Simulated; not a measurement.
**KBr: biaxial strain +2.08 %, plane normal [111], relaxed out of plane**

Consider KBr in the rock salt structure (space group Fm-3m, No. 225; a = 6.7055 Å). Axes: x, y, z lie along the cube axes.

The change: biaxial strain +2.08 %, plane normal [111], relaxed out of plane (Cartesian); in-plane vectors clamped, the third vector and the atoms free.

All numbers come from an electronic-structure code, PBE, PAW, cutoff 420 eV, no SOC. Settings: 9×9×9 k-points, 0.05 eV Fermi–Dirac smearing.

* **Volume per atom**: 38.46 Å³ (base 37.69 Å³)
* **Shortest interatomic distance**: 3.377 Å (base 3.353 Å)
* **Energy relative to the base (free energy F)**: +2.0 meV/atom
* **Pressure (mean of the normal stresses, compression positive)**: -0.27 GPa (base 0.00 GPa)
* **Band gap**: 4.20 eV (base 4.31 eV)
* **Gap character**: direct at Γ (base direct at Γ)
* **Electron mass**: 0.39 mₑ (at Γ) (base 0.39 mₑ (at Γ))
* **Valence-band top at Γ (three highest levels, from the VBM)**: 0.00, -0.08, -0.08 eV (base 0.00, 0.00, 0.00 eV)
* **Out-of-plane strain**: -2.07 %
* **Ratio −ε⊥/ε∥**: 0.99

Final structure (turned so that z lies along the plane normal):

```yaml
crystal:
  lattice:
    - [4.84011, 0.00000, 0.00000]
    - [2.42005, 4.19165, 0.00000]
    - [2.42005, -1.39722, 3.79142]
  atoms:
    - { symbol: K, position: [0.00000, 0.00000, 0.00000] }
    - { symbol: Br, position: [0.00000, 0.50000, 0.50000] }
```

Masses are band curvatures over ±0.01 Å⁻¹ around the edge. Whether these cells are dynamically stable was not tested. Labels are those of the standard path for the cell's own space group.
